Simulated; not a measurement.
**Response to strain in WC**

The reference is WC (space group P-6m2, No. 187; relaxed with 0.1 eV smearing).

```
WC
1.0
    2.92246     0.00000     0.00000
   -1.46123     2.53092     0.00000
    0.00000     0.00000     2.84619
W C
1 1
Direct
  0.00000   0.00000   0.00000
  0.33333   0.66667   0.50000
```

Cartesian axes are those of the cell as printed.

Strains are applied to the cell and any free atomic positions relax.

Method: PBE/PAW, spin-orbit coupling left out.

Notes on the quantities. energy relative to the base: free energy F.

| uniaxial strain ε_xx (%) | energy relative to the base (meV/atom) |
|---|---|
| -3 | 22.3 |
| -2.5 | ? |
| -2 | 9.7 |
| -1.5 | 5.4 |
| -1 | 2.4 |
| -0.5 | 0.6 |
| 0 | 0.0 |

Fit ΔE = Aε² + Bε³ (ε in %) to the rows shown and predict the withheld row.

Least squares on the printed values gives A = 2.33 and B = -0.050 meV/atom (largest residual 0.0 meV/atom); this predicts 15.3 meV/atom, and the run gives 15.3 meV/atom, in agreement.

No phonon test of stability was made. All final runs are without spin polarisation.
